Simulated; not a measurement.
A short convergence ladder for N2 (R3, 8 atoms in the cell)

```xyz
8
Lattice="5.6783 0.0000 0.0000 0.0000 5.6783 0.0000 0.0000 0.0000 5.6783" Properties=species:S:1:pos:R:3 pbc="T T T"
N      5.3603     3.1571     2.5211
N      2.5211     5.3603     3.1571
N      5.3891     5.3891     5.3891
N      0.3180     0.3180     0.3180
N      3.1571     2.5211     5.3603
N      3.1571     0.3180     2.5211
N      2.5211     3.1571     0.3180
N      0.3180     2.5211     3.1571
```

Base method: PBE (plane waves, PAW).

Base settings: basis.ecutwfc = 420 eV; kpoints.mp_grid.grid = 5 5 5; hamiltonian.xc = pbe; hamiltonian.pseudopotentials = {kind: paw} (the program's default PAW files); scf.occupations.method = fermi_dirac; scf.occupations.width = 0.02 eV.

**The width of Fermi-Dirac smearing**

The mesh stays at the base's, so the ladder's end is converged at best in this setting alone.

Only quantities that move along the ladder and can be compared are tabulated.

| scf.occupations.width | free energy less the last step's (meV/atom) | pressure (GPa) | largest difference of a force vector from the last step's (eV/Å) | gap on the mesh (eV) |
|---|---|---|---|---|
| 1 eV | -53.94 | 4.04 | 0.856 | 7.440 |
| 0.5 eV | -0.39 | 3.09 | 0.012 | 7.424 |
| 0.2 eV | 0.00 | 3.07 | 0.000 | 7.424 |
| 0.1 eV | 0.00 | 3.07 | 0.000 | 7.424 |

Widest scf.occupations.width that holds the forces within 0.02 eV/Å of the last step, with all finer ones: 0.5 eV; the step before is off by 0.86 eV/Å.

Widest scf.occupations.width that holds the pressure within 0.2 GPa of the last step, with all finer ones: 0.5 eV; the step before is off by 0.97 GPa.

Widest scf.occupations.width that holds the gap on the mesh within 0.01 eV of the last step, with all finer ones: 0.5 eV; the step before is off by 0.017 eV.

On the base run: the starting cell has typed, rounded lattice constants, without a prior relaxation at this level. Its lattice was rescaled by up to half a per cent. One atom was moved a little off its site on purpose. This shortens one N–N bond, which causes most of the base run's pressure of about 3 GPa, so that pressure doesn't tell how far the cell is from its equilibrium volume. In the base run, forces exceed 1 eV/Å. The program's pressure includes its estimate of the finite-basis (Pulay) stress.

Keys are those of the program.
